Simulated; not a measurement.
The parent structure is Mg₂Si (space group Fm-3m, No. 225; a = 6.338 Å). Axes: x, y, z lie along the cube axes.

All numbers come from r2SCAN, PAW, 500 eV (no spin-orbit coupling).

For the base:

| Quantity | Value |
|---|---|
| Valley order | X along ⟨100⟩ 0.45 eV; L along ⟨111⟩ 1.76 eV |
| Smallest direct gap | 2.48 eV |
| Shortest interatomic distance | 2.744 Å |

Perturbation: uniaxial strain ε_xx = +2.38 %, all other strain components held at zero, atoms relaxed at fixed cell.

Q: What happens to the valley order?

A: The valley order (the lowest conduction-band minima on the path, energy above the VBM, named in the base's zone) changes from X along ⟨100⟩ 0.45 eV; L along ⟨111⟩ 1.76 eV to X along [010] 0.40 eV; X along [100] 0.51 eV; L along [111] 1.59 eV.

Q: How does this affect the smallest direct gap?

A: The smallest direct gap falls by 0.205 eV, from 2.48 eV to 2.28 eV.

Q: Predict the new shortest interatomic distance.

A: The shortest interatomic distance grows by 0.022 Å (2.744 Å → 2.766 Å).

Whether these cells are dynamically stable was not tested.
